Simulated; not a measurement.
## A computed series for MgTe: response to strain

The parent structure is MgTe in the wurtzite structure (space group P6_3mc, No. 186).

```xyz
4
Lattice="4.5609 0.0000 0.0000 -2.2805 3.9499 0.0000 0.0000 0.0000 7.4130" Properties=species:S:1:pos:R:3 pbc="T T T"
Mg     2.2805     1.3166     0.0073
Mg     0.0000     2.6333     3.7138
Te     2.2805     1.3166     4.6273
Te     0.0000     2.6333     0.9208
```

Cartesian axes are those of the cell as printed.

Strains are applied to the cell and any free atomic positions relax.

Calculations: unnamed code, PBEsol, PAW, cutoff 420 eV, spin-orbit coupling left out.

Candidates:
(a) tensor shear ε_xz = +0.70 %
(b) tensor shear ε_xy = +1.73 %
(c) isotropic strain −4.99 %

Notes on the quantities. energy relative to the base: free energy F.

Question: Order them by energy relative to the base, lowest first.

Answer: (a) tensor shear ε_xz = +0.70 % (+0.2 meV/atom), (b) tensor shear ε_xy = +1.73 % (+1.4 meV/atom), (c) isotropic strain −4.99 % (+99 meV/atom)

No phonon test of stability was made.
